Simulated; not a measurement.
**H2O on the 1x1 (10-10) surface of wurtzite AlN (cut with top plane Al + N), one in a 2x1 cell, started at the site 'top Al #2'**

Host crystal: wurtzite AlN, with a band gap (PBE, scalar-relativistic without spin-orbit coupling).

These are HSE06, at the PBE geometry (plane waves to 420 eV, PAW) values and carry that method's errors.

Set-up: 35 atoms, 8.9 Å thick at the start under the adsorbate (thin: gaps and levels are the slab's own); mesh 3x3x1; 0.01 eV smearing; dipole correction on; single point; no symmetry held, on the structure that PBE left; no spin, no spin-orbit, no U, no dispersion correction. At the end it is bonded to Al + N. In PBE it is, or lies within 0.03 eV of, the lowest of the starts that converged; the order may differ at this level.

```json
{
  "energy of the end state, in which the adsorbate came apart, against H2O(g) at the same level": "-3.01 eV",
  "change_of_the_step_from_the_bottom_to_the_top_vacuum_level_against_the_clean_slab": "-0.090 eV",
  "height of the binding atom over the mean of the top host atoms": "1.751 Å",
  "note": "in the relaxation the adsorbate left its starting site by 2.4 Å",
  "cost": "about 40 core-minutes (a rough figure)"
}
```

A negative adsorption energy means that the adsorbate is more stable on the surface than in its reference.
